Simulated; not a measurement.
The parent structure is ZnS in the zinc blende structure (space group F-43m, No. 216; a = 5.4435 Å). Axes: x, y, z lie along the cube axes.

Calculations: plane-wave PAW DFT at the PBE level (unnamed code 420 eV), no SOC, earlier PAW set.

A first run, uniaxial strain ε_yy = +0.56 %, gives secant values C11 ≈ 96 GPa and C12 ≈ 55 GPa from its stress. A second run applies isotropic strain +1.88 %.

Problem. What does linear elasticity predict for the bulk modulus −ΔP/(ΔV/V₀) in the second run, and what does the run give?

Solution. Linear elasticity: (C11 + 2 C12)/3 = 69 GPa. The run gives 60 GPa; any difference comes from nonlinear terms at these strains and numerical noise.

Whether these cells are dynamically stable was not tested.
